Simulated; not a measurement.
This concerns the formation energy of K(ReO3)2 (Fd-3m) from the elements. Reaction: 2 Re (hcp) + K (bcc) + 3 O2 (gas) → K(ReO3)2 (Fd-3m). Negative: the products are lower in energy. The value is per atom of the solid.

K(ReO3)2 (Fd-3m), 18 atoms in the cell; this is a structure built by hand that this text hasn't matched to a measured one; metallic (partly filled levels) with PBE; spin state with PBE: parallel moments, net moment 4.6 μB a cell, k-point mesh 6×6×6 on the run's own vectors.
```yaml
crystal:
  lattice:
    - [0.00000, 5.13527, 5.13527]
    - [5.13527, 0.00000, 5.13527]
    - [5.13527, 5.13527, 0.00000]
  atoms:
    - { symbol: K, position: [0.50000, 0.50000, 0.50000] }
    - { symbol: K, position: [0.75000, 0.75000, 0.75000] }
    - { symbol: Re, position: [0.12500, 0.62500, 0.12500] }
    - { symbol: Re, position: [0.62500, 0.12500, 0.12500] }
    - { symbol: Re, position: [0.12500, 0.12500, 0.62500] }
    - { symbol: Re, position: [0.12500, 0.12500, 0.12500] }
    - { symbol: O, position: [0.06216, 0.06216, 0.43784] }
    - { symbol: O, position: [0.18784, 0.81216, 0.18784] }
    - { symbol: O, position: [0.43784, 0.43784, 0.06216] }
    - { symbol: O, position: [0.81216, 0.18784, 0.81216] }
    - { symbol: O, position: [0.43784, 0.06216, 0.06216] }
    - { symbol: O, position: [0.18784, 0.18784, 0.81216] }
    - { symbol: O, position: [0.06216, 0.43784, 0.43784] }
    - { symbol: O, position: [0.81216, 0.81216, 0.18784] }
    - { symbol: O, position: [0.06216, 0.43784, 0.06216] }
    - { symbol: O, position: [0.81216, 0.18784, 0.18784] }
    - { symbol: O, position: [0.43784, 0.06216, 0.43784] }
    - { symbol: O, position: [0.18784, 0.81216, 0.81216] }
```

Re (hcp, P6₃/mmc), 2 atoms in the cell; spin state with PBE: run without spin, k-point mesh 24×24×14 on the run's own vectors. Conventional cell: a = b = 2.7764 Å, c = 4.4808 Å, α = β = 90.00°, γ = 120.00°.

K (bcc, Im-3m), 1 atom in the cell, k-point mesh 16×16×16 on the run's own vectors. Conventional cell: a = b = c = 5.279 Å, α = β = γ = 90.00°.

An isolated O2 molecule (triplet) in a box of 11 × 11 × 13 Å.

Computed with an electronic-structure code (plane waves, PAW), the program's default PAW set, cutoff 420 eV, 500 eV for r2SCAN. The structures are at rest with PBE; other levels are single points on them. Neutral cells; Fermi-Dirac smearing of at most 0.10 eV in the solids, energies taken to zero width. The lattices are those relaxed with PBE, so at other levels the solids can be strained, which adds to the spread. Larger cells are relaxed on a coarser mesh till forces fall under 0.03 eV/Å, which some starts already meet. A dispersion term (D3(BJ), or D4 for r2SCAN) was computed beside these levels and is taken off wherever the name lacks it. No zero-point or thermal terms. No structure search was made; lower ones may exist. The runs are scalar-relativistic, without spin-orbit coupling. The d electrons get no Hubbard U. No search over spin orders was made beyond those shown. The state moves with the level: K(ReO3)2 (Fd-3m) has a net moment of 6.0 μB with r2SCAN and 4.6 μB with PBE. Where moments are parallel, another order may lie lower.

Predict the value from PBE.

-1.64 eV/atom, for 2 Re (hcp) + K (bcc) + 3 O2 (gas) → K(ReO3)2 (Fd-3m).

List the value at the remaining levels and say how far they part.


| Level | value (eV/atom) | less PBE |
|---|---|---|
| r2SCAN | -1.79 | -0.15 |

The levels shown span 0.15 eV/atom, from r2SCAN (-1.79) to PBE (-1.64).

The program is a code for electronic structure.
